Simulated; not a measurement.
Ca₂ZnN₂ (I4/mmm, No. 139), treated with dielectric-dependent PBEsol hybrid (plane waves, PAW).

Settings: plane-wave cutoff 460 eV, 8×8×8 k mesh, Fermi–Dirac smearing 0.01 eV, scalar-relativistic PAW data made under PBE.

Cell (measured lattice):

Ca$_{2}$ZnN$_{2}$ is taken in the tetragonal space group I4/mmm (No. 139), Pearson symbol tI10. Lattice parameters: a = 3.583 Å, b = 3.583 Å, c = 12.658 Å, α = 90.00°, β = 90.00°, γ = 90.00°. Zn on 2a has 2 N at 1.842 Å (linear). Ca on 4e has 1 N at 2.411 Å and 4 N at 2.545 Å (square pyramidal). N on 4e is coordinated by 1 Zn at 1.842 Å and 1 Ca at 2.411 Å and 4 Ca at 2.545 Å (octahedral). (Neighbours: up to the widest gap in distance over summed covalent radii, below 1.35, at either atom; cation-cation and far metal-metal contacts left out.)
(The calculation used a cell of 5 atoms; values per cell refer to that cell.)

### Question
What does this level give for the band gap and smallest direct gap on the k points sampled?

### Answer

- band gap = 1.69 eV (indirect)
- smallest direct gap on the k points sampled = 1.92 eV

Measured, for comparison: band gap 1.6 eV (temperature not stated, not corrected to a static lattice; as tabulated in Kumar and Gautam (2023), arXiv:2209.12458).

Note: cell and atoms aren't relaxed at this level (largest force component 0.30 eV/Å, pressure -3.8 GPa).
